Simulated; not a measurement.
Start from WSi$_{2}$ (space group I4/mmm, No. 139; relaxed with 0.1 eV smearing).

```
WSi2
1.0
   -1.61445     1.61445     3.93487
    1.61445    -1.61445     3.93487
    1.61445     1.61445    -3.93487
Si W
2 1
Direct
  0.66548   0.66548   0.00000
  0.33452   0.33452   0.00000
  0.00000   0.00000   0.00000
```

Cartesian axes are those of the cell as printed.

Computed with an electronic-structure code, PBE, PAW, cutoff 420 eV, no spin-orbit coupling.

For the base:

| Quantity | Value |
|---|---|
| Pressure | 0.0 GPa |

Now apply this change: uniaxial strain ε_xx = +2.50 %, all other strain components held at zero, atoms relaxed at fixed cell.

Problem. Predict the new energy relative to the base.

Solution. The energy grows by 11 meV/atom.

Problem. Predict the new pressure.

Solution. The pressure (mean of the normal stresses, compression positive) goes from zero to -4.8 GPa.

No phonon test of stability was made. The final runs are not spin-polarised.
